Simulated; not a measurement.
Base system: CrCuO2 (space group R-3m, No. 166; a = 3.0127 Å, c = 17.1117 Å (hexagonal axes); ferromagnetic). Axes: x lies along a and z along c of the hexagonal cell.

All numbers come from an electronic-structure code, PBE, PAW, cutoff 420 eV, scalar-relativistic without spin-orbit coupling.

Modification: uniaxial strain ε_yy = −2.57 %, all other strain components held at zero; the atoms relax in the strained cell.

Task: Predict the stress tensor and what it implies for the stiffness.

Result: Stress of the strained cell less that of the base (GPa, compression positive):
```
    2.1     0.0     0.0
    0.0     6.3     0.1
    0.0     0.1     3.3
```

Then −Δσ_ii/ε with ε = -0.0257 gives secant stiffness values (nonlinear terms included at this strain): C22 ≈ 245 GPa, C12 ≈ 82 GPa and C23 ≈ 129 GPa.

As a check, the harmonic strain energy −½ V₀ Δσ:ε is 5.7 meV/atom; the computed energy rise is 5.6 meV/atom.

No phonon test of stability was made. No Hubbard U is applied and the magnetic state is the run's own (CrCuO2 ferromagnetic); small cells can't hold the antiferromagnetic order that many such compounds have, so gaps and moments can be off.
